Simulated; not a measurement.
Worked example: relaxation of the atoms of Hg (P1, 6 atoms in the cell).

Level of theory: LDA (PW92), default PAW files made with PBE (plane waves).

The change in words: one atom moved by 0.15 angstrom; relax: default → atoms; relax.f_tol: default → 0.001 eV/Å. Reference geometry:
```xyz
6
Lattice="6.0437 0.0000 0.0000 0.0000 6.4510 0.0000 -2.4776 0.0000 5.7003" Properties=species:S:1:pos:R:3 pbc="T T T"
Hg     0.0000     0.0000     0.0000
Hg    -1.2388     3.2255     2.8502
Hg     1.6911     2.3048     4.2175
Hg     1.8750     4.1463     1.4829
Hg     0.6362     5.5303     4.3331
Hg     2.9299     0.9208     1.3673
```

Reference input (self-consistent single point, DFT, LDA (PW92), plane waves, default PAW files made with PBE): basis.ecutwfc = 420 eV; kpoints.mp_grid.grid = 4 3 4; hamiltonian.xc = lda; hamiltonian.pseudopotentials = {kind: paw} (the program's default PAW files); scf.occupations.method = fixed. This run's input differs from it in these lines:

```diff
@@ -6,3 +6,3 @@
   atoms:
-    - { symbol: Hg, position: [0.000000, 0.000000, 0.000000] }
+    - { symbol: Hg, position: [0.010787, 0.000000, 0.026314] }
     - { symbol: Hg, position: [0.000000, 0.500000, 0.500000] }
@@ -24,2 +24,4 @@
     method: fixed
+relax:
+  f_tol: 0.001
 output:
```

Log, with long lists cut:

```
   [... SCF lines of the steps left out ...]
relax step   1: F+E_penalty+E_count = -81132.70615296 eV  Δ(F+E_penalty+E_count) = +0.000e0 eV  max|allowed force component| = 1.037e-1 eV/Å  Δτ_max = 0.0000 Å  (7 SCF iters, dr2 threshold 1.00e-7 eV, accepted)
relax step   2: F+E_penalty+E_count = -81132.74070431 eV  Δ(F+E_penalty+E_count) = -3.455e-2 eV  max|allowed force component| = 9.297e-2 eV/Å  Δτ_max = 0.0770 Å  (5 SCF iters, dr2 threshold 6.73e-7 eV, accepted)
   [... lines left out ...]
relax step  22: F+E_penalty+E_count = -81133.41687008 eV  Δ(F+E_penalty+E_count) = -1.116e-5 eV  max|allowed force component| = 6.667e-3 eV/Å  Δτ_max = 0.0145 Å  (6 SCF iters, dr2 threshold 1.79e-9 eV, accepted)
relax step  23: F+E_penalty+E_count = -81133.41691183 eV  Δ(F+E_penalty+E_count) = -4.174e-5 eV  max|allowed force component| = 2.678e-4 eV/Å  Δτ_max = 0.0070 Å  (5 SCF iters, dr2 threshold 6.83e-9 eV, accepted)
relax step  24: F+E_penalty+E_count = -81133.41691183 eV  Δ(F+E_penalty+E_count) = -1.892e-10 eV  max|allowed force component| = 2.674e-4 eV/Å  Δτ_max = 0.0000 Å  (2 SCF iters, accepted)
Stability not checked: this state was not tested for a lower state beside it, because too few of the mixer's solves of this state at the end of the SCF gave a …
Free energy (F): -81133.416912 eV
Internal energy: -81133.416912 eV  (E = F + TS)
E sigma→0 (E₀):  -81133.416912 eV
Fermi energy:    7.200076 eV
--- Forces (eV/Å), atoms counted from 1 ---
  atom   1  Hg    -0.00000505    -0.00004121     0.00005772
  atom   2  Hg    -0.00000571    -0.00005742     0.00000473
  atom   3  Hg    -0.00012422     0.00015385     0.00001163
  atom   4  Hg     0.00016009    -0.00000587     0.00021374
  atom   5  Hg     0.00000211     0.00001443    -0.00026755
  atom   6  Hg    -0.00002772    -0.00006380    -0.00002114
   [... lines left out ...]
    - { symbol: Hg, position: [0.23900789503761422, 0.33097276795639347, 0.5209265363259273] }
    - { symbol: Hg, position: [0.5252892064301034, 0.678293447851032, 0.5277305099987525] }
    - { symbol: Hg, position: [0.7645907919305377, 0.8309872112207025, 0.9878495154063557] }
    - { symbol: Hg, position: [0.4782967353705783, 0.17830271235684464, -0.018961000691082145] }
```

The run converged. 

Summary of the result:
- Free energy E − TS (on the zero of these files): -81133.4169 eV
- Top of the valence band (on the code's own zero): 7.20 eV
- Gap on the k-point mesh: 0.89 eV
- Pressure: -0.74 GPa
- Relaxation steps: 24

The starting cell comes from a database of computed structures (which also holds hypothetical and non-ambient phases and stackings), without a prior relaxation at this level. This one (222 Å³ for 6 atoms) is hypothetical and far less dense than real solid mercury, which is a metal: the gap belongs to this expanded cell, whose lattice was held fixed while the atoms moved. Its lattice was rescaled by up to half a per cent. For this run, on top of that: one atom moved by 0.15 angstrom. Spin-orbit coupling is off. The program's pressure includes its estimate of the finite-basis (Pulay) stress.

Cost on one core of a shared machine: roughly 8 min.

Keys are those of the program.
